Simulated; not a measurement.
Antifluorite Na2O was calculated with r²SCAN (plane waves, PAW).

Run with plane-wave cutoff 560 eV, 10×10×10 k mesh, Fermi–Dirac smearing 0.01 eV, scalar-relativistic PAW data made under PBE.

The direct gap at Γ against volume; x = 100 ln(V/13.846 Å³). One gap is withheld.

```tsv
V (Å³/atom)	x	gap (eV)
13.016	-6.18	2.895
13.293	-4.08	2.802
13.569	-2.02	2.714
13.846	0.00	2.630
14.123	1.98	2.550
14.400	3.92	2.472
14.677	5.83	?
```

Question: Fit a straight line to the rows shown, give the volume deformation potential and predict the withheld gap.

Answer: Means of the 6 rows: x̄ = -1.063, ȳ = 2.6772 eV. Σ(x − x̄)(y − ȳ) = -2.9860 and Σ(x − x̄)² = 71.422, so the slope is -0.0418 eV per unit of x, and dE_g/d ln V = -4.2 eV. At x = 5.83: 2.6772 + (-0.0418) × (5.83 − (-1.063)) = 2.389 eV. The run gives 2.398 eV, 0.009 eV above the line, as the curve bends the same way over all rows.
